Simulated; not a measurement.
# Defect calculation: Mg on the In site in bixbyite In2O3

The numbers are results of PBE, PAW (plane waves to 420 eV), not measurements. Cell: 80 sites, 1×1×1 repeats of a cell of 80 atoms; final energies on a 2×2×2 Γ-centred mesh. Site at the start: the In site of C3i symmetry (Wyckoff 8b). Charged cells carry a point-charge image correction with potential alignment at far atoms. Dielectric constants: PBE linear response of the host. Host gap at this level: 0.94 eV. A cell of this size leaves errors of a few tenths of an eV. Levels are measured in PBE's own, too narrow, gap. Spin–orbit coupling is left out. Each state is the lowest found from its start.

Formation energies E_f are given with the Fermi level at the valence-band maximum. Chemical conditions: In-rich (Δμ(In) = 0.00 eV, Δμ(Mg) = -2.78 eV, bounded by rock-salt MgO; only phases computed here count, gases as isolated molecules at 0 K); O-rich (Δμ(In) = -3.89 eV, Δμ(Mg) = -5.37 eV, bounded by rock-salt MgO; only phases computed here count, gases as isolated molecules at 0 K). Reference phases: In: tetragonal indium, Mg: hcp Mg.

Charges with a result: +1, 0, −1. Others weren't obtained, and one of them could lie lower, also by skipping a charge.

| charge | moment (μB) | point group | largest move off a lattice site (Å) | image correction with alignment (eV) | E_f, In-rich (eV) | E_f, O-rich (eV) |
|---|---|---|---|---|---|---|
| +1* | not spin-polarised | – | 0.04 | – | – | – |
| 0† | 1.0 | – | 0.05 | 0.00 | 2.54 | 1.24 |
| −1 | not spin-polarised | C3i | 0.06 | 0.30 | 2.72 | 1.43 |

* At this level the carrier isn't localised at the defect: at charge +1 holes occupy the valence band. Such a state is shallow or no state of the defect, and this cell gives it no level.

† Not settled in this cell, so no level is given: charge 0: a level filled in part, carriers not clearly localised.

Point groups are those of the whole cell at tolerances of 0.03 and 0.1 Å ("near" where only the looser one holds); none is given for unsettled states.

Flagged in the runs: a host whose relaxation on this sampling wasn't shown to rest, host ions not shown at rest.

All states together cost about 2.1 core-hours (a rough figure).
